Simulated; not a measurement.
Start from Sc$_{2}$Si$_{2}$O$_{7}$ (space group C2/m, No. 12; a = 6.4793 Å, b = 8.4886 Å, c = 4.6954 Å, α = 90.00°, β = 102.67°, γ = 90.00°).

The values are results of PBEsol (plane waves to 420 eV, PAW, no spin-orbit coupling), not measurements.

Before the change:

```
Quantity     Value
--------  --------
Pressure  0.00 GPa
```

It is then changed as follows: the cell is scaled by 1.0015 in all directions; the atoms relax in the strained cell.

**Question.** Estimate the effect on the pressure and energy relative to the base.

**Answer.** The pressure (mean of the normal stresses, compression positive) goes from zero to -0.76 GPa; the energy stays essentially unchanged.

No phonon test of stability was made. The final runs are not spin-polarised.

The program is an electronic-structure code.
